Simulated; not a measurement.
# GeTe with two functionals, uniaxial strain ε_yy = +1.34 %

The parent structure is GeTe (space group R3m, No. 160).

```yaml
crystal:
  lattice:
    - [2.11331, 1.22012, 3.63992]
    - [-2.11331, 1.22012, 3.63992]
    - [0.00000, -2.44024, 3.63992]
  atoms:
    - { symbol: Ge, position: [0.23423, 0.23423, 0.23423] }
    - { symbol: Te, position: [0.76577, 0.76577, 0.76577] }
```

Cartesian axes are those of the cell as printed.

(Cell as relaxed with PBE.)

Levels (PAW): PBE (420 eV, no SOC); r2SCAN (500 eV, no SOC).

Each level relaxes its own structure.

| base | PBE | r2SCAN |
|---|---|---|
| volume per atom | 28.16 Å³ | 27.99 Å³ |
| lattice parameter a | 4.227 Å | 4.187 Å |

Modification: uniaxial strain ε_yy = +1.34 %, all other strain components held at zero, atoms relaxed at fixed cell.

```tsv
quantity	PBE	r2SCAN
shortest interatomic distance	2.856 Å	2.818 Å
energy relative to the base (free energy F)	+1.3 meV/atom	+1.4 meV/atom
pressure (mean of the normal stresses, compression positive)	-0.52 GPa	-0.55 GPa
```

PBE's shortest interatomic distance lies 0.0374 Å above r2SCAN's (1.3 %). Neither level is exact; r2SCAN is the comparison here, not a measurement.

No phonon test of stability was made. No dispersion term is included.
